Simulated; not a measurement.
**Sr₃Zr₂O₇ (I4/mmm, No. 139, 12 atoms in the cell; start mp-27690): band gap by level of theory**

No measured value is used here.

```tsv
level (code)	value (eV)
LDA	3.15
PBEsol+SOC	3.18 (indirect)
dielectric-dependent PBEsol hybrid	5.22
HSE06	4.76
PBE0	[?]
```

Q: Fill in the missing entries.

A: 
- PBE0, value (eV): 5.51

Computed values are for a static lattice. Levels without +SOC have no spin–orbit coupling; where heavier elements are present it shifts gaps, mostly down, and can invert bands.  The dielectric-dependent PBEsol hybrid took an exact-exchange fraction of 0.228 (1/ε∞ as computed). PBEsol+SOC: the gap is read on the k mesh or supercell of the run alone and can be too large. Values are at the PBEsol cell. Cutoffs and k meshes differ between the levels. The program's density-functional and Hartree–Fock values are scalar-relativistic unless marked +SOC, with PAW data made under PBE.

A start named mp-… is a Materials Project structure, which need not be a measured phase.
